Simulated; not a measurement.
# ZrO2 (Pbca, No. 61, 24 atoms in the cell; start mp-1190186; a measured phase of this formula has another space group): smallest direct gap on the k points sampled by level of theory

No measured value is used here.

| level (code) | value (eV) |
|---|---|
| LDA | 3.83 |
| PBEsol+SOC | ___ |
| r²SCAN+SOC | 4.46 |
| HSE06 | 5.56 |

Q: Fill in the missing entries.

A: 
- PBEsol+SOC, value (eV): 3.87

At these levels the smallest gap is indirect and lower: LDA 3.70, PBEsol+SOC 3.74, r²SCAN+SOC 4.32, HSE06 5.43 eV. Computed values are for a static lattice. Spin–orbit coupling is included only where a level's name says +SOC; with heavier elements it mostly lowers gaps and can invert bands.  Values are at the PBEsol cell. Cutoffs and k meshes differ between the levels. The program's density-functional and Hartree–Fock values are scalar-relativistic unless marked +SOC, with PAW data made under PBE.

A start named mp-… is a Materials Project structure, which need not be a measured phase.
